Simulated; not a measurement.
Band offset of AgCl/AgBr (001) on AgCl by the potential line-up, from a (001) superlattice of 6 layers of AgCl and 6 of AgBr (both in the rock salt type), in-plane lattice that of AgCl; the cell holds Ag12Cl6Br6. Offsets are the edge of AgBr less that of AgCl.

Values marked by level come from PBE (plane waves to 420 eV, PAW); HSE06 (plane waves to 420 eV, PAW). Geometries and values that name no level are of the first. Scalar-relativistic, without spin–orbit coupling; PBE gaps are too small against experiment. Its k-point mesh 6×6×1, Fermi–Dirac width 0.01 eV. HSE06 ran on meshes of its own (5×5×4); its edges and gaps are taken over the mesh and over extra points off it, mostly where PBE has its edges.

| quantity (eV) | AgCl | AgBr |
|---|---|---|
| valence edge over the bulk's mean potential (HSE06) | 0.672 | 2.228 |
| conduction edge over the same (HSE06) | 3.100 | 3.965 |

In the superlattice the mean electrostatic potential energy in AgBr lies -1.105 eV against that in AgCl (PBE).

Q: Work out the offsets and the type of alignment.

A: Valence: 2.228 − (0.672) + (-1.105) = +0.45 eV. Conduction: 3.965 − (3.100) + (-1.105) = -0.24 eV. The junction is type I (straddling).
